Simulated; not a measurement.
(BeTe)6/(ZnSe)6 zinc blende (001) superlattice on BeTe +1.0%, space group Pmm2.

The geometry comes from a PBE relaxation.

```yaml
crystal:
  lattice:
    - [4.04519, 0.00000, 0.00000]
    - [0.00000, 4.04519, 0.00000]
    - [0.00000, 0.00000, 34.09880]
  atoms:
    - { symbol: Be, position: [0.00000, 0.00000, 0.99643] }
    - { symbol: Te, position: [0.50000, 0.00000, 0.03763] }
    - { symbol: Be, position: [0.50000, 0.50000, 0.07872] }
    - { symbol: Te, position: [0.00000, 0.50000, 0.11991] }
    - { symbol: Be, position: [0.00000, 0.00000, 0.16110] }
    - { symbol: Te, position: [0.50000, 0.00000, 0.20228] }
    - { symbol: Be, position: [0.50000, 0.50000, 0.24347] }
    - { symbol: Te, position: [0.00000, 0.50000, 0.28465] }
    - { symbol: Be, position: [0.00000, 0.00000, 0.32583] }
    - { symbol: Te, position: [0.50000, 0.00000, 0.36702] }
    - { symbol: Be, position: [0.50000, 0.50000, 0.40836] }
    - { symbol: Te, position: [0.00000, 0.50000, 0.44896] }
    - { symbol: Zn, position: [0.00000, 0.00000, 0.49810] }
    - { symbol: Se, position: [0.50000, 0.00000, 0.54028] }
    - { symbol: Zn, position: [0.50000, 0.50000, 0.58253] }
    - { symbol: Se, position: [0.00000, 0.50000, 0.62464] }
    - { symbol: Zn, position: [0.00000, 0.00000, 0.66680] }
    - { symbol: Se, position: [0.50000, 0.00000, 0.70892] }
    - { symbol: Zn, position: [0.50000, 0.50000, 0.75105] }
    - { symbol: Se, position: [0.00000, 0.50000, 0.79318] }
    - { symbol: Zn, position: [0.00000, 0.00000, 0.83530] }
    - { symbol: Se, position: [0.50000, 0.00000, 0.87743] }
    - { symbol: Zn, position: [0.50000, 0.50000, 0.91952] }
    - { symbol: Se, position: [0.00000, 0.50000, 0.96213] }
```

The numbers are results of PBE with spin-orbit coupling (plane waves to 420 eV, PAW), not measurements.  Its k-point mesh 6×6×1, Fermi–Dirac width 0.01 eV.

Question: List the levels next to the gap at Γ of this cell's own (folded) zone, from the top of the valence band (the table ends after a fixed count of bands, which can cut a degenerate set).

Answer: 
| band | E − E_v (eV) |
|---|---|
| v8 | -0.692 |
| v7 | -0.692 |
| v6 | -0.411 |
| v5 | -0.411 |
| v4 | -0.167 |
| v3 | -0.167 |
| v2 | 0.000 |
| v1 | 0.000 |
| c1 | 0.967 |
| c2 | 0.967 |
| c3 | 1.750 |
| c4 | 1.750 |
| c5 | 1.825 |
| c6 | 1.825 |
| c7 | 1.902 |
| c8 | 1.902 |
